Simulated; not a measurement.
Starting geometry of a relaxation of a model of amorphous Hf₁₈O₃₇H₂, as a machine-learned potential (CHGNet) left it. It is a model cell: composition and starting density were chosen by hand, and all elements were melted together.

```
Hf18H2O37
1.0
    8.97223     0.00000     0.00000
    0.00000     8.97223     0.00000
    0.00000     0.00000     8.97223
Hf O H
18 37 2
Direct
  0.39255   0.73619   0.63195
  0.75550   0.73455   0.76059
  0.47917   0.08797   0.67336
  0.92776   0.35430   0.87176
  0.33034   0.17768   0.26229
  0.22560   0.82311   0.22266
  0.60573   0.38682   0.21228
  0.70717   0.07564   0.03626
  0.81546   0.70463   0.12120
  0.58747   0.41910   0.83978
  0.84155   0.23057   0.52282
  0.01065   0.63989   0.53470
  0.05180   0.95109   0.93196
  0.25126   0.50533   0.01914
  0.21723   0.34933   0.63590
  0.11952   0.99864   0.54982
  0.01380   0.42832   0.25365
  0.68063   0.89986   0.43404
  0.72617   0.31715   0.01056
  0.19925   0.58617   0.21897
  0.03382   0.40354   0.48276
  0.59355   0.87924   0.68113
  0.03195   0.19454   0.67139
  0.24102   0.56691   0.59941
  0.18465   0.30843   0.15734
  0.96592   0.50028   0.04383
  0.42546   0.31195   0.72378
  0.64909   0.60059   0.23334
  0.02035   0.86057   0.72335
  0.53943   0.14346   0.17875
  0.46548   0.82296   0.43158
  0.31402   0.67794   0.87228
  0.41934   0.76527   0.12077
  0.17502   0.02317   0.32496
  0.29454   0.16688   0.51626
  0.81043   0.31966   0.31398
  0.80535   0.87570   0.93879
  0.56584   0.59573   0.69506
  0.63346   0.11740   0.50891
  0.75646   0.31861   0.71568
  0.23788   0.99163   0.04875
  0.03205   0.80342   0.09874
  0.70427   0.60502   0.93993
  0.57326   0.10383   0.87056
  0.15890   0.79155   0.45862
  0.93067   0.62514   0.31661
  0.30462   0.94233   0.69285
  0.80441   0.74535   0.53527
  0.89974   0.02493   0.47240
  0.45507   0.42545   0.02918
  0.93301   0.13760   0.96990
  0.92211   0.56240   0.73284
  0.73542   0.90546   0.21376
  0.43373   0.36065   0.34412
  0.15617   0.37968   0.85339
  0.37126   0.73732   0.94951
  0.49927   0.70741   0.17217
```

The numbers are results of PBE, scalar-relativistic without spin-orbit coupling (plane waves to 420 eV, PAW), not measurements. Sampling: the zone centre alone; Fermi-Dirac width 0.02 eV; no spin polarisation. The cell may change its volume, not its shape.

Bonds are counted up to Hf-Hf 3.34 Å, Hf-O 2.62 Å, Hf-H 2.27 Å, O-O 1.58 Å, O-H 1.16 Å, H-H 0.90 Å. Two cations that share two anions don't count as bonded, nor two that share one unless they lie closer than Hf-Hf 3.25 Å.

### Question
What does the relaxation do?

### Answer
The energy falls by 8 meV/atom in 21 steps, and the largest force component goes from 0.50 to 0.019 eV/Å. The calculation finished and met its thresholds. The volume changes by +3.3 %, to 745.9 Å³ (the energy change holds a step of up to some meV/atom where a fresh plane-wave basis is taken at the new cell). Stress components of up to 1.4 GPa stay. Mean coordination at one set of cut-offs (metal atoms count anions alone where O, N, F or Cl are present): Hf 6.11 to 6.06, O 3.03 to 3.00, H 1.00 to 1.00.

### Question
Which 12 atoms move most, and how (Å, apart from the cell's own change and a common shift)?

### Answer

```csv
atom,dx,dy,dz
O33,-0.19,-0.35,-0.04
O41,-0.08,-0.26,-0.20
O34,0.30,-0.02,-0.04
Hf5,0.11,0.17,0.19
H56,0.09,-0.01,-0.26
O44,-0.11,-0.22,0.11
O32,0.17,-0.13,-0.16
O49,0.16,0.20,-0.07
O26,-0.23,-0.07,0.10
O23,-0.04,0.18,0.16
O55,-0.02,0.20,0.12
H57,-0.15,-0.17,0.03
```
